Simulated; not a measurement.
```
Ti
1.0
    2.91003     0.00000     0.00000
   -1.45501     2.52016     0.00000
    0.00000     0.00000    18.95023
Ti
8
Direct
  0.00000   0.00000   0.99998
  0.33333   0.66667   0.12415
  0.66667   0.33333   0.24928
  0.00000   0.00000   0.37480
  0.33333   0.66667   0.50020
  0.66667   0.33333   0.62572
  0.00000   0.00000   0.75085
  0.33333   0.66667   0.87502
```

All values below come from PBE (plane waves to 420 eV, PAW). Scalar-relativistic, without spin–orbit coupling; the runs are not spin-polarised. Its k-point mesh 27×27×6, Fermi–Dirac width 0.1 eV.

Q: This stack holds a planar fault. Which, and at what energy?

A: 1 × intrinsic fault in 3C of Ti (in a parent form that need not be the stable one), layers hcccccch; about -195 mJ/m² each.
